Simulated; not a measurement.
A calculation on InF3 (R-3c, No. 167; structure not from a measured cell) returned lattice constant a 5.407 Å, lattice parameter c 14.478 Å, equilibrium volume per atom 15.28 Å³/atom.

Question: Which level of theory produced these numbers?
A) r²SCAN
B) PBEsol
C) PBE-D4
D) r²SCAN-D4

Answer: B, PBEsol

The others give: PBE-D4 5.312 Å, 14.735 Å, 15.00 Å³/atom; r²SCAN 5.304 Å, 14.594 Å, 14.81 Å³/atom; r²SCAN-D4 5.209 Å, 14.668 Å, 14.36 Å³/atom.

Unless a cell is named, each level is at its own relaxed cell (PBE-D4 15.00, PBEsol 15.28, r²SCAN 14.81, r²SCAN-D4 14.36 Å³/atom).

Caveats: the relaxation could not lower the start's symmetry, so the cell can be a saddle point above a distorted one (PBE-D4, r²SCAN, r²SCAN-D4, PBEsol). The program's density-functional and Hartree–Fock values are scalar-relativistic unless marked +SOC, with PAW data made under PBE.
